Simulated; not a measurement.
The parent structure is HgS in the zinc blende structure (space group F-43m, No. 216; a = 5.876 Å).

Modification: a hydrostatic pressure of 9 GPa.

Levels (PAW): PBEsol (420 eV, spin-orbit coupling left out); r2SCAN (500 eV, without spin-orbit coupling).

The geometry is relaxed with PBEsol.

PBEsol pressure: 9.0 GPa

Task: How does going to r2SCAN change the pressure?

Result: The pressure grows by 2.4 GPa to 11.4 GPa.

Single points use the geometry relaxed with PBEsol. Their cutoffs differ, which shifts pressures a little. A case with no gap was solved on a k-mesh chosen for an insulator, which is coarse for it. Load acts through the strain it causes; cell and atoms are relaxed under it. Whether these cells are dynamically stable was not tested. Tetrahedral semiconductors of this kind turn to denser phases somewhere between about 1 and 50 GPa; those were not computed, so compressed cells here can lie past the real transition. The final runs are not spin-polarised.
